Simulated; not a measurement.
# Short convergence ladders for InBi (F-43m, 2 atoms in the cell)

```
CELL_PARAMETERS angstrom
      0.00000     3.39369     3.39369
      3.39369     0.00000     3.39369
      3.39369     3.39369     0.00000
ATOMIC_POSITIONS crystal
  In 0.00000 0.00000 0.00000
  Bi 0.25000 0.25000 0.25000
```

Base method: LDA (PW92), default PAW files made with PBE (plane waves).

Base settings: basis.ecutwfc = 420 eV; kpoints.mp_grid.grid = 9 9 9; hamiltonian.xc = lda; hamiltonian.pseudopotentials = {kind: paw} (the program's default PAW files); scf.occupations.method = gaussian; scf.occupations.width = 0.1 eV.

The count of work is k-points × plane waves × bands × iterations; it is no time. Core times come from one kind of shared machine, to one figure; runs under 30 s give none.

**Zone-centre phonons against the mesh**

In this ladder: phonons.method = dfpt.

Frequencies are those of the unrelaxed cell, without the LO-TO term of polar crystals.

Only quantities that move along the ladder and can be compared are tabulated.

| kpoints.mp_grid.grid | highest zone-centre frequency (cm⁻¹) | core time / last (rough) |
|---|---|---|
| 3 3 3 | 99.8 | – |
| 4 4 4 | 126.0 | – |
| 5 5 5 | 120.9 | – |
| 7 7 7 | 121.8 | – |
| 8 8 8 | 123.0 | 0.1 |
| 10 10 10 | 128.2 | 0.2 |
| 12 12 12 | 130.7 | 0.3 |
| 15 15 15 | 132.2 | 0.5 |
| 19 19 19 | 132.6 | 1 |

Coarsest kpoints.mp_grid.grid that holds the highest zone-centre frequency within 2 cm⁻¹ of the last step, with all finer ones: 12 12 12, at about 0.3 of the last step's time; the step before is off by 4.4 cm⁻¹.

Two neighbours can agree and both be off: 5 5 5 and 7 7 7 differ by 0.9 cm⁻¹ in the highest zone-centre frequency, yet lie about 11 cm⁻¹ from the last step.

**The size of a vacancy's supercell**

On InBi (F-43m, 4 atoms in the cell), and larger cells.

Steps: 2 x 1 x 1 supercell, one Bi atom taken out, nothing relaxed; 2 x 2 x 1 supercell, one Bi atom taken out, nothing relaxed; and so on, with the mesh thinned in proportion.

Only quantities that move along the ladder and can be compared are tabulated.

```tsv
atoms	energy of the cell with the vacancy less the whole one (holds the removed atom on the program's zero: only its change counts) (eV)	count of work / last	core time / last (rough)
4	12087.547	0.13	0.09
8	12087.725	0.32	0.2
16	12087.810	0.18	0.1
24	12087.959	1.0	1
```

Smallest size that holds the energy of the cell with the vacancy less the whole one (holds the removed atom on the program's zero: only its change counts) within 0.1 eV: not settled: the last two steps still differ by 0.15 eV, over half the tolerance, so the ladder does not show it.

This zinc-blende InBi is a hypothetical phase: the known compound is tetragonal, of the PbO type.

On the base run: the starting cell comes from a database of computed structures (which also holds hypothetical and non-ambient phases and stackings), without a prior relaxation at this level. Its lattice was rescaled by up to half a per cent.

Left out of this page: 1 run of the series stopped by limits of time or memory.

Keys are those of the program.
